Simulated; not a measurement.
Response to strain in Re

The parent structure is Re in the hcp (Mg type) structure (space group P6_3/mmc, No. 194; relaxed with 0.1 eV smearing).

```yaml
crystal:
  lattice:
    - [2.77642, 0.00000, 0.00000]
    - [-1.38821, 2.40445, 0.00000]
    - [0.00000, 0.00000, 4.48093]
  atoms:
    - { symbol: Re, position: [0.66667, 0.33333, 0.75000] }
    - { symbol: Re, position: [0.33333, 0.66667, 0.25000] }
```

Cartesian axes are those of the cell as printed.

Strains are applied to the cell and any free atomic positions relax.

The values are results of PBE, PAW, 420 eV (no spin-orbit coupling), not measurements.

Candidates:
(a) tensor shear ε_xz = +1.43 %
(b) tensor shear ε_xz = +2.00 %
(c) tensor shear ε_xz = +0.86 %
(d) tensor shear ε_xz = +1.71 %
(e) tensor shear ε_xz = +0.29 %

Notes on the quantities. energy relative to the base: free energy F.

**Question.** Order them by energy relative to the base, lowest first.

**Answer.** (e) tensor shear ε_xz = +0.29 % (+0.2 meV/atom), (c) tensor shear ε_xz = +0.86 % (+2.2 meV/atom), (a) tensor shear ε_xz = +1.43 % (+6.1 meV/atom), (d) tensor shear ε_xz = +1.71 % (+8.7 meV/atom), (b) tensor shear ε_xz = +2.00 % (+12 meV/atom)

Stability against distortions was not tested. The final runs are not spin-polarised.
